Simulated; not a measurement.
wurtzite MgSe, (0001) cell, strained to MgS (MgSe held in this type, which need not be the stable form; held in plane at the lattice of MgS): strain -4.77 and -4.77 % in plane, +4.08 % along the normal after relaxing.

```yaml
crystal:
  lattice:
    - [4.05410, 0.00000, 0.00000]
    - [-2.02705, 3.51095, 0.00000]
    - [0.00000, 0.00000, 7.14562]
  atoms:
    - { symbol: Mg, position: [0.33333, 0.66667, 0.00733] }
    - { symbol: Se, position: [0.33333, 0.66667, 0.36867] }
    - { symbol: Mg, position: [0.66667, 0.33333, 0.50733] }
    - { symbol: Se, position: [0.66667, 0.33333, 0.86867] }
```

Levels used, each named beside its values: PBE (plane waves to 420 eV, PAW); HSE06 (plane waves to 420 eV, PAW); HSE06 with spin-orbit coupling (plane waves to 420 eV, PAW). Geometries and values that name no level are of the first. Values not marked SOC have no spin–orbit coupling; PBE gaps are too small against experiment. The PBE relaxations of unstrained MgSe and MgS, which set the strains, used a 9×9×5 k-point mesh and a Fermi–Dirac width of 0.01 eV. HSE06 ran on meshes of its own (6×6×3); its edges and gaps are taken over the mesh and over extra points off it, mostly where PBE has its edges.

All levels ran on one geometry.

```tsv
level	mesh	gap (eV)	valence edge over the mean potential (eV)	conduction edge (eV)
HSE06	6×6×3	3.49	0.14	3.63
HSE06+SOC	6×6×3	3.35	0.29	3.63
```
